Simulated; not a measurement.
A set of related cells and their work function (top / bottom face where they differ).

Cell A: a slab of Pt (fcc, Fm-3m) cut along (111), 28 atoms, hexagonal cell of 5.62 Å (27.3 Å²), symmetry P3m1, 12.5 Å thick under 16 Å of vacuum, in-plane vectors held at the crystal's; planes from bottom to top: Pt4 × 6 | H4; added, foreign or displaced atoms, above the top plane: four times H bound to 3 Pt at 1.86 Å; spin state with PBE: run without spin, k-point mesh 10×10×1.
```yaml
crystal:
  lattice:
    - [5.61701, 0.00000, 0.00000]
    - [2.80850, 4.86447, 0.00000]
    - [0.00000, 0.00000, 28.36609]
  atoms:
    - { symbol: Pt, position: [0.16667, 0.16667, 0.28109] }
    - { symbol: Pt, position: [0.66667, 0.16667, 0.28109] }
    - { symbol: Pt, position: [0.16667, 0.66667, 0.28109] }
    - { symbol: Pt, position: [0.66667, 0.66667, 0.28109] }
    - { symbol: Pt, position: [0.83333, 0.33333, 0.36250] }
    - { symbol: Pt, position: [0.33333, 0.33333, 0.36250] }
    - { symbol: Pt, position: [0.83333, 0.83333, 0.36250] }
    - { symbol: Pt, position: [0.33333, 0.83333, 0.36250] }
    - { symbol: Pt, position: [0.00000, 0.00000, 0.44287] }
    - { symbol: Pt, position: [0.50000, 0.00000, 0.44287] }
    - { symbol: Pt, position: [0.00000, 0.50000, 0.44287] }
    - { symbol: Pt, position: [0.50000, 0.50000, 0.44287] }
    - { symbol: Pt, position: [0.16667, 0.16667, 0.52326] }
    - { symbol: Pt, position: [0.66667, 0.16667, 0.52326] }
    - { symbol: Pt, position: [0.16667, 0.66667, 0.52326] }
    - { symbol: Pt, position: [0.66667, 0.66667, 0.52326] }
    - { symbol: Pt, position: [0.83333, 0.33333, 0.60447] }
    - { symbol: Pt, position: [0.33333, 0.33333, 0.60447] }
    - { symbol: Pt, position: [0.83333, 0.83333, 0.60447] }
    - { symbol: Pt, position: [0.33333, 0.83333, 0.60447] }
    - { symbol: Pt, position: [0.00000, 0.00000, 0.68837] }
    - { symbol: Pt, position: [0.50000, 0.00000, 0.68837] }
    - { symbol: Pt, position: [0.00000, 0.50000, 0.68837] }
    - { symbol: Pt, position: [0.50000, 0.50000, 0.68837] }
    - { symbol: H, position: [0.16667, 0.16667, 0.72017] }
    - { symbol: H, position: [0.66667, 0.16667, 0.72017] }
    - { symbol: H, position: [0.16667, 0.66667, 0.72017] }
    - { symbol: H, position: [0.66667, 0.66667, 0.72017] }
```

Cell B: a slab of Pt (fcc, Fm-3m) cut along (111), 29 atoms, hexagonal cell of 5.62 Å (27.3 Å²), symmetry P3m1, 13.3 Å thick under 16 Å of vacuum, in-plane vectors held at the crystal's; planes from bottom to top: Pt4 × 6 | H4 | H; added, foreign or displaced atoms, above the top plane: three times H bound to 3 Pt at 1.81–1.91 Å; H bound to 3 Pt at 1.86 Å; H bound to 1 Pt at 1.55 Å; spin state with PBE: run without spin, k-point mesh 10×10×1.
```
CELL_PARAMETERS angstrom
      5.61701     0.00000     0.00000
      2.80850     4.86447     0.00000
      0.00000     0.00000    29.02639
ATOMIC_POSITIONS crystal
  Pt 0.16669 0.16669 0.27426
  Pt 0.66661 0.16669 0.27426
  Pt 0.16669 0.66661 0.27426
  Pt 0.66667 0.66667 0.27423
  Pt 0.83332 0.33337 0.35379
  Pt 0.33333 0.33333 0.35382
  Pt 0.83332 0.83332 0.35379
  Pt 0.33337 0.83332 0.35379
  Pt 0.00000 0.00000 0.43233
  Pt 0.49992 0.00016 0.43233
  Pt 0.00016 0.49992 0.43233
  Pt 0.49992 0.49992 0.43233
  Pt 0.16645 0.16645 0.51104
  Pt 0.66710 0.16645 0.51104
  Pt 0.16645 0.66710 0.51104
  Pt 0.66667 0.66667 0.51096
  Pt 0.83470 0.33061 0.59070
  Pt 0.33333 0.33333 0.58990
  Pt 0.83470 0.83470 0.59070
  Pt 0.33061 0.83470 0.59070
  Pt 0.00000 0.00000 0.68016
  Pt 0.50055 0.99890 0.67077
  Pt 0.99890 0.50055 0.67077
  Pt 0.50055 0.50055 0.67077
  H  0.18350 0.18350 0.70323
  H  0.63301 0.18350 0.70323
  H  0.18350 0.63301 0.70323
  H  0.66667 0.66667 0.70226
  H  0.00000 0.00000 0.73371
```

All numbers come from an electronic-structure code, plane waves with PAW, its PAW set soft_1, cutoff 420 eV, 500 eV for r2SCAN. The structures are at rest with PBE, within the held lattices; other levels are single points on them. Neutral cells; Fermi-Dirac smearing of at most 0.10 eV in the solids, energies taken to zero width. The lattices are those relaxed with PBE, so at other levels the solids can be strained, which adds to the spread. Larger cells are relaxed from a start prepared with the learned potential CHGNet till forces fall under 0.03 eV/Å, which some starts already meet. The structures are the rest points that the relaxations reached, not proven lowest. Spin-orbit coupling is left out. No correction for cell size. A dispersion term ran beside these levels; it doesn't touch the electrons. Vacuum level less Fermi level; the slabs are metallic.

Question: Predict the work function (top / bottom face where they differ) (eV) of each cell with r2SCAN.

Answer: 
```tsv
cell	r2SCAN
A	5.28 / 5.74
B	4.78 / 5.74
```

With r2SCAN the top face's value of A exceeds that of B by 0.5 eV.

Question: And at the other levels?

Answer: 
```json
[
 {"system": "A", "PBE": "5.17 / 5.68"},
 {"system": "B", "PBE": "4.70 / 5.68"}
]
```

With PBE the top face's value of A exceeds that of B by 0.47 eV.
